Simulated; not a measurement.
Consider the energy of the reaction as written. Reaction: 9 cell B + H2 (gas) → cell A. The sign is products less reactants.

Cell A: a slab of TiAl (P4/mmm) cut along (101), 74 atoms, rectangular cell of 8.47 × 14.87 Å (126.0 Å²), symmetry P1 within 0.02 Å, 8.0 Å thick under 16 Å of vacuum, in-plane vectors held at the crystal's; planes from bottom to top: Ti9Al9 × 4 | H2; added, foreign or displaced atoms, above the top plane: H bound to 2 Ti at 1.93 Å and 1 Al at 1.97 Å; H bound to 2 Ti at 1.93 Å and 1 Al at 1.96 Å; spin state with PBE: run without spin, k-point mesh 4×3×1.
```xyz
74
Lattice="8.4711 0.0000 0.0000 0.0000 14.8744 0.0000 0.0000 0.0000 23.8164" Properties=species:S:1:pos:R:3 pbc="T T T"
Ti     1.4132    10.8773     8.0632
Al    -0.0013     8.3867     7.9285
Ti     1.4115     9.3120    10.3201
Al     0.0025     6.8344    10.3110
Ti     1.4180     7.7284    12.6354
Al     0.0018     5.2444    12.6380
Ti     1.4214     6.1314    14.8888
Al     0.0049     3.6987    15.0058
Ti     1.4125     0.9656     8.0751
Al    -0.0003    13.3479     7.9283
Ti     1.4115    14.2699    10.3282
Al     0.0002    11.7899    10.2971
Ti     1.4097    12.6736    12.6128
Al    -0.0004    10.1886    12.6433
Ti     1.4261    11.0838    14.8646
Al     0.0003     8.6340    15.0254
Ti     1.4097     5.9199     8.0753
Al    -0.0016     3.4309     7.9342
Ti     1.4124     4.3512    10.3281
Al    -0.0008     1.8753    10.3121
Ti     1.4076     2.7612    12.6365
Al    -0.0017     0.2732    12.6499
Ti     1.3928     1.1808    14.8947
Al    -0.0009    13.5760    15.0141
Ti     4.2351    10.8736     8.0615
Al     2.8239     8.3854     7.9277
Ti     4.2360     9.3118    10.3234
Al     2.8236     6.8325    10.3125
Ti     4.2301     7.7155    12.6380
Al     2.8242     5.2315    12.6527
Ti     4.2193     6.1504    14.9016
Al     2.8248     3.6616    15.0217
Ti     4.2365     0.9641     8.0741
Al     2.8253    13.3485     7.9291
Ti     4.2359    14.2769    10.3364
Al     2.8247    11.7923    10.2971
Ti     4.2377    12.6687    12.6117
Al     2.8259    10.2019    12.6243
Ti     4.2252    11.0964    14.8733
Al     2.8254     8.6490    15.0145
Ti     4.2371     5.9195     8.0768
Al     2.8251     3.4314     7.9346
Ti     4.2354     4.3501    10.3385
Al     2.8209     1.8747    10.3111
Ti     4.2356     2.7366    12.6291
Al     2.8221     0.2721    12.6543
Ti     4.2380     1.1856    14.8985
Al     2.8186    13.5970    15.0160
Ti     7.0583    10.8767     8.0646
Al     5.6485     8.3864     7.9284
Ti     7.0587     9.3110    10.3300
Al     5.6445     6.8320    10.3114
Ti     7.0569     7.7058    12.6290
Al     5.6455     5.2283    12.6594
Ti     7.0681     6.1373    14.8937
Al     5.6429     3.6793    15.0259
Ti     7.0575     0.9626     8.0726
Al     5.6460    13.3481     7.9293
Ti     7.0597    14.2705    10.3318
Al     5.6462    11.7902    10.2972
Ti     7.0592    12.6608    12.6142
Al     5.6449    10.1862    12.6449
Ti     7.0545    11.1046    14.8748
Al     5.6463     8.6301    15.0295
Ti     7.0599     5.9186     8.0746
Al     5.6475     3.4318     7.9354
Ti     7.0587     4.3574    10.3358
Al     5.6513     1.8751    10.3107
Ti     7.0641     2.7555    12.6346
Al     5.6510     0.2701    12.6565
Ti     7.0772     1.1931    14.9009
Al     5.6541    13.5965    15.0171
H      0.0050     1.9759    15.9703
H      2.8148     6.9301    15.9639
```

Cell B: a slab of TiAl (P4/mmm) cut along (101), 8 atoms, rectangular cell of 2.82 × 4.96 Å (14.0 Å²), symmetry P2/m within 0.02 Å, 7.1 Å thick under 16 Å of vacuum, in-plane vectors held at the crystal's; planes from bottom to top: TiAl × 4; all atoms within 0.5 Å of the crystal's sites, in a cell too small to show a reconstruction; spin state with PBE: run without spin, k-point mesh 16×9×1.
```yaml
crystal:
  lattice:
    - [2.82370, 0.00000, 0.00000]
    - [0.00000, 4.95814, 0.00000]
    - [0.00000, 0.00000, 22.96313]
  atoms:
    - { symbol: Ti, position: [0.50000, 0.19325, 0.35168] }
    - { symbol: Al, position: [0.00000, 0.69118, 0.34562] }
    - { symbol: Ti, position: [0.50000, 0.87819, 0.45015] }
    - { symbol: Al, position: [0.00000, 0.37815, 0.44898] }
    - { symbol: Ti, position: [0.50000, 0.55518, 0.54985] }
    - { symbol: Al, position: [0.00000, 0.05523, 0.55102] }
    - { symbol: Ti, position: [0.50000, 0.24012, 0.64832] }
    - { symbol: Al, position: [0.00000, 0.74219, 0.65438] }
```

Reference: an isolated H2 molecule (singlet) in a box of 11 × 11 × 13 Å.

Plane-wave PAW calculations with the program, its default PAW set, cutoff 420 eV, 500 eV for r2SCAN. The structures are at rest with PBE, within the held lattices; other levels are single points on them. Neutral cells; Fermi-Dirac smearing of at most 0.10 eV in the solids, energies taken to zero width. The lattices are those relaxed with PBE, so at other levels the solids can be strained, which adds to the spread. Larger cells are relaxed from a start prepared with the learned potential CHGNet, on a coarser mesh till forces fall under 0.03 eV/Å, which some starts already meet. A dispersion term (D3(BJ), or D4 for r2SCAN) was computed beside these levels and is taken off wherever the name lacks it. The PAW files were made for PBE and serve at the other functionals too. Space groups of crystals are read within 0.01 Å. No zero-point or thermal terms. No structure search was made; lower ones may exist. Values are for these cell sizes. The cells' k-point meshes differ in density, so the last digit is unsettled.

Task: What value does r2SCAN give?

Result: -2.02 eV, for 9 cell B + H2 (gas) → cell A.

Task: How does the value move with the functional?

Result: 
```tsv
Level	value (eV)	less r2SCAN
PBE	-1.79	0.23
```

The levels shown span 0.23 eV, from r2SCAN (-2.02) to PBE (-1.79).
